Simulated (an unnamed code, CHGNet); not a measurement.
# Volume per atom of CoGe (C2/m, No. 12, 8 atoms in the cell; start mp-21237) at several levels of theory

No measured value is used here.

```tsv
level (code)	value (Å³/atom)
CHGNet 0.3.0	13.44
LDA (unnamed code)	…
PBE (unnamed code)	13.39
PBEsol (unnamed code)	12.82
PBE-D3(BJ) (unnamed code)	12.93
```

### Question
Complete the blanks.

### Answer

- LDA (unnamed code), value (Å³/atom): 12.48

The crystal itself was run without spin with LDA, PBE, PBEsol, PBE-D3(BJ); a magnetic state was not tried in these runs. CHGNet 0.3.0, LDA, PBE, PBEsol, PBE-D3(BJ): the relaxation could not lower the start's symmetry, so the cell can be a saddle point above a distorted one. The unnamed code's density-functional and Hartree–Fock values are scalar-relativistic unless marked +SOC, with PAW data made under PBE.

Machine-learned potentials (CHGNet 0.3.0) are trained on DFT data: a solid inside that data is no test of them.

A start named mp-… is a Materials Project structure, which need not be a measured phase.
